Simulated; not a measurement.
A structure of wurtzite AlN strained to wurtzite ZnO (strained as in a stack) off equilibrium:

```yaml
crystal:
  lattice:
    - [3.27949, 0.00000, 0.00000]
    - [-1.63974, 2.84012, 0.00000]
    - [0.00000, 0.00000, 4.89854]
  atoms:
    - { symbol: Al, position: [0.66667, 0.33333, 0.49723] }
    - { symbol: Al, position: [0.33333, 0.66667, 0.99723] }
    - { symbol: N, position: [0.66667, 0.33333, 0.87877] }
    - { symbol: N, position: [0.33333, 0.66667, 0.37877] }
```

The numbers are results of PBE (plane waves to 420 eV, PAW), not measurements. Scalar-relativistic, without spin–orbit coupling. Its k-point mesh 10×10×6, Fermi–Dirac width 0.01 eV.

Problem. What forces act on the atoms (eV/Å, in the order given), and what is the pressure?

Solution. 
```
atom     Fx     Fy      Fz
----  -----  -----  ------
Al1   0.000  0.000  -0.697
Al2   0.000  0.000  -0.697
N3    0.000  0.000   0.697
N4    0.000  0.000   0.697
```

Pressure: -11.05 GPa.
